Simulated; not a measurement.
Consider Si (space group Ia-3, No. 206; a = 6.602 Å).

The values are results of DFT with PBEsol, PAW potentials and a 420 eV plane-wave cutoff, spin-orbit coupling left out, not measurements.

One change was made to it. Results:

```json
[
 {"quantity": "volume per atom", "base": "17.98 Å³", "after": "17.85 Å³"},
 {"quantity": "band gap", "base": "zero", "after": "zero"}
]
```

Question: What was done to the base?
A. pressure −2 GPa
B. pressure 5 GPa
C. pressure 0.7 GPa

Answer: C, pressure 0.7 GPa. For comparison, the volume per atom in the other runs: pressure 5 GPa gives 17.11 Å³; pressure −2 GPa gives 18.40 Å³.

Load acts through the strain it causes; cell and atoms are relaxed under it. No phonon test of stability was made. No other phases were tried under pressure. This is not the structure that Si has at room temperature and ambient pressure. The zero or small gap of Si can change with the level of theory.
